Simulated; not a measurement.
A structure of GaN-ML on TaS2 (TaS2 trigonal-prismatic (1H); facing N atop S, held by symmetry; GaN-ML a predicted or substrate-bound sheet, here free; layers strained to one cell) off equilibrium:

```
CELL_PARAMETERS angstrom
      3.31285     0.00000     0.00000
     -1.65642     2.86901     0.00000
      0.00000     0.00000    24.49000
ATOMIC_POSITIONS crystal
  S  0.66667 0.33333 0.36750
  Ta 0.33333 0.66667 0.43160
  S  0.66667 0.33333 0.49571
  Ga 0.00000 0.00000 0.63250
  N  0.66667 0.33333 0.63250
```

Calculation: PBE+D3(BJ) (plane waves to 420 eV, PAW). Scalar-relativistic, without spin–orbit coupling; the runs are not spin-polarised. Its k-point mesh 15×15×1, Fermi–Dirac width 0.05 eV. A dipole correction is on.

Task: What forces act on the atoms (eV/Å, in the order given)?

Result: 
| atom | Fx | Fy | Fz |
|---|---|---|---|
| S1 | 0.000 | 0.000 | 0.039 |
| Ta2 | 0.000 | 0.000 | 0.040 |
| S3 | 0.000 | 0.000 | -0.155 |
| Ga4 | 0.000 | 0.000 | -0.083 |
| N5 | 0.000 | 0.000 | 0.158 |
